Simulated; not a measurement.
**Step by step: energy of one form of MoSi2 over another**

This concerns the energy of one form of MoSi2 over another. The value is E(A) − E(B), in meV per atom.

A: MoSi2 (P6₂22), 9 atoms in the cell; this is a cell from a database of computed structures that this text hasn't matched to a measured one; spin state with PBE: run without spin.
```
MoSi2
1.0
    4.61318     0.00000     0.00000
   -2.30659     3.99513     0.00000
    0.00000     0.00000     6.60981
Si Mo
6 3
Direct
  0.16394   0.83606   0.83333
  0.32787   0.16394   0.16667
  0.16394   0.32787   0.50000
  0.83606   0.16394   0.83333
  0.67213   0.83606   0.16667
  0.83606   0.67213   0.50000
  0.50000   0.00000   0.50000
  0.50000   0.50000   0.83333
  0.00000   0.50000   0.16667
```

B: MoSi2 (I4/mmm), 3 atoms in the cell; spin state with PBE: run without spin.
```xyz
3
Lattice="3.2168 0.0000 0.0000 0.0000 3.2168 0.0000 -1.6084 -1.6084 3.9367" Properties=species:S:1:pos:R:3 pbc="T T T"
Si     0.0000     0.0000     2.6382
Si     1.6084     1.6084     1.2985
Mo     0.0000     0.0000     0.0000
```

Method: PAW, neutral cells at 0 K with nuclei at rest, on structures from PBE. The program runs with its default PAW set. A dispersion term (D3(BJ), or D4 for r2SCAN) was computed beside these levels and is taken off wherever the name lacks it.

Total energies of the cells in eV, at zero smearing width. They compare only within one column; the weights balance every element.

| cell | atoms | weight | PBE |
|---|---|---|---|
| A: MoSi2 (P6₂22) | 9 | +1 | -18687.12963 |
| B: MoSi2 (I4/mmm) | 3 | −3 | -6229.12460 |

PBE: (-18687.12963) − 3 × (-6229.12460) = 0.244 eV; dividing by 9 atoms gives 27 meV/atom.

What follows from the PBE value: Against the thermal energy at 300 K, k_BT = 25.9 meV, the difference of 27.1 meV per atom is 1.0 k_BT. To turn the order at 1000 K, where k_BT = 86.2 meV, the higher one would need 0.31 k_B per atom more entropy.
